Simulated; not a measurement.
For rutile ZnF₂, rVV10 (PAW) gives:

| Item | Result |
|---|---|
| lattice constant a | 4.764 Å |
| lattice parameter c | 3.187 Å |
| formation enthalpy | -2.425 eV/atom |

Problem. What does r²SCAN (PAW) give for the same quantities?

Solution. 
- lattice constant a: 4.703 Å (shrinks by 1.3 %)
- lattice parameter c: 3.127 Å (shrinks by 1.9 %)
- formation enthalpy: -2.591 eV/atom (moves by -0.166 eV/atom)

For comparison: lattice constant a 4.704 Å (measured, room temperature, no zero-point or thermal correction; as tabulated in Kurzydłowski et al. (2020), arXiv:1912.01850); lattice parameter c 3.134 Å (measured, room temperature, no zero-point or thermal correction; as tabulated in Kurzydłowski et al. (2020), arXiv:1912.01850); formation enthalpy -2.64 eV/atom (measured, 298 K, not corrected to a static lattice; as tabulated in Zhang et al. (2018), doi:10.1038/s41524-018-0065-z).

A second code gives an r²SCAN formation enthalpy lower by about 0.08 eV per F atom, which is as large as the gap to the measured value here.

Changes are worked out from the printed values.

Unless a cell is named, each level is at its own relaxed cell (rVV10 12.05, r²SCAN 11.53 Å³/atom).

The program's density-functional and Hartree–Fock values are scalar-relativistic unless marked +SOC, with PAW data made under PBE.
